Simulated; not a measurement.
Consider Sc in the hcp (Mg type) structure (space group P6_3/mmc, No. 194; a = 3.277 Å, c = 5.085 Å).

Level of theory: PBEsol (PAW, spin-orbit coupling left out), earlier PAW set.

One change was made to it. Results:

The shortest interatomic distance shrinks by 0.0429 Å (3.169 Å → 3.127 Å); the c/a ratio goes up by 0.2435, from 1.552 to 1.795.

Q: Which change produced these results?
A. Sc → Ce
B. Sc → V
C. Sc → La
D. Sc → Mn

A: A, Sc → Ce. For comparison, the shortest interatomic distance in the other runs: Sc → Mn gives 2.436 Å; Sc → V gives 2.574 Å; Sc → La gives 3.641 Å.

Open 4f shells without U are poorly described, and the f state was not checked. No phonon test of stability was made. For Mn and V in this form, whether it has been made was not checked. Seeded moments were not kept for Sc → Ce, Sc → Mn and Sc → V. All final runs are without spin polarisation. This is not the structure that Ce (fcc), La (double hcp) or Mn has at room temperature and ambient pressure. This is not the structure that V has at room temperature and ambient pressure.
